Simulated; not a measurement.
The parent structure is Cd$_{2}$SnO$_{4}$ (space group Pbam, No. 55; a = 5.5712 Å, b = 9.9287 Å, c = 3.1994 Å). Axes: x, y, z lie along a, b, c of the conventional cell.

Structures relaxed with plane-wave PAW DFT at the PBEsol level (unnamed code 420 eV), without spin-orbit coupling.

Base:

Simulated powder pattern, Cu Kα1, λ = 1.54056 Å (kinematic, ideal powder, no thermal factors, no anomalous dispersion; the 14 strongest lines at most, above 2 %, up to 2θ = 90°):

```tsv
2θ (°)	I/Imax (%)	hkl
31.41	100	(130)
32.11	30	(200)
33.29	36	(021)
33.38	11	(210)
33.51	84	(111)
42.48	11	(131)
44.02	24	(211)
46.25	10.0	(041)
46.92	41	(221)
55.48	12	(060)
56.98	31	(151)
57.42	12	(241)
57.57	14	(002)
67.06	22	(132)
```

Modification: biaxial strain +0.44 %, plane normal [001], relaxed out of plane (Cartesian); in-plane vectors clamped, the third vector and the atoms free.

After the change:

Simulated powder pattern, Cu Kα1, λ = 1.54056 Å (kinematic, ideal powder, no thermal factors, no anomalous dispersion; the 14 strongest lines at most, above 2 %, up to 2θ = 90°):

```tsv
2θ (°)	I/Imax (%)	hkl
31.27	100	(130)
31.96	30	(200)
33.23	11	(210)
33.32	35	(021)
33.54	83	(111)
42.44	11	(131)
43.96	23	(211)
46.84	41	(221)
55.22	12	(060)
56.83	31	(151)
57.26	12	(241)
57.78	14	(002)
67.17	21	(132)
67.56	12	(202)
```

The indices refer to the base's conventional cell; one index is shown for lines that coincide.

Whether these cells are dynamically stable was not tested.
